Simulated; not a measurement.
## Cu, response to strain

The parent structure is Cu in the fcc (Cu type) structure (space group Fm-3m, No. 225; a = 3.630 Å; relaxed with 0.1 eV smearing). Axes: x, y, z lie along the cube axes.

Strains are applied to the cell and any free atomic positions relax; under biaxial strain the out-of-plane vector relaxes too.

Level of theory: PBE (PAW, without spin-orbit coupling).

Notes on the quantities. energy relative to the base: free energy F; pressure: mean of the normal stresses, compression positive.

```csv
change,ratio −ε⊥/ε∥,energy relative to the base,pressure
base,–,0 meV/atom,0.0 GPa
"biaxial strain −2.50 %, plane normal [111], relaxed out of plane",0.72,+14 meV/atom,5.4 GPa
"biaxial strain −2.08 %, plane normal [111], relaxed out of plane",0.72,+9.6 meV/atom,4.3 GPa
"biaxial strain −1.67 %, plane normal [111], relaxed out of plane",0.72,[?],3.4 GPa
"biaxial strain −1.25 %, plane normal [111], relaxed out of plane",0.72,+3.3 meV/atom,2.4 GPa
"biaxial strain +0.83 %, plane normal [111], relaxed out of plane",0.73,+1.3 meV/atom,-1.4 GPa
"biaxial strain +1.25 %, plane normal [111], relaxed out of plane",0.73,+3.0 meV/atom,-2.1 GPa
"biaxial strain +1.67 %, plane normal [111], relaxed out of plane",0.73,+5.2 meV/atom,-2.7 GPa
"biaxial strain +2.08 %, plane normal [111], relaxed out of plane",0.73,[?],-3.2 GPa
"biaxial strain +2.50 %, plane normal [111], relaxed out of plane",0.73,+11 meV/atom,[?]
```

**Question.** Some entries are withheld; estimate them.

**Answer.** 
- biaxial strain −1.67 %, plane normal [111], relaxed out of plane, energy relative to the base: +6.0 meV/atom
- biaxial strain +2.08 %, plane normal [111], relaxed out of plane, energy relative to the base: +7.9 meV/atom
- biaxial strain +2.50 %, plane normal [111], relaxed out of plane, pressure: -3.8 GPa

No phonon test of stability was made. All final runs are without spin polarisation.
